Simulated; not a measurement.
Ir, response to strain

Base system: Ir in the fcc (Cu type) structure (space group Fm-3m, No. 225; a = 3.872 Å; relaxed with 0.1 eV smearing). Axes: x, y, z lie along the cube axes.

Strains are applied to the cell and any free atomic positions relax; under biaxial strain the out-of-plane vector relaxes too.

Level of theory: PBE, no spin-orbit coupling.

| biaxial strain, plane normal [111], relaxed out of plane (%) | out-of-plane strain (%) |
|---|---|
| 0 | 0.00 |
| 0.42 | -0.21 |
| 0.83 | -0.42 |
| 1.25 | -0.63 |
| 1.67 | -0.84 |
| 2.08 | ? |
| 2.5 | -1.25 |

Fit ε⊥ = −νε + γε² (strains in %) to the rows shown and predict the withheld row.

Least squares on the printed values gives ν = 0.51 (the biaxial Poisson response) and γ = 0.003 (largest residual 0.00 %); this predicts -1.04 %, and the run gives -1.05 %, in agreement.

No phonon test of stability was made. All final runs are without spin polarisation.
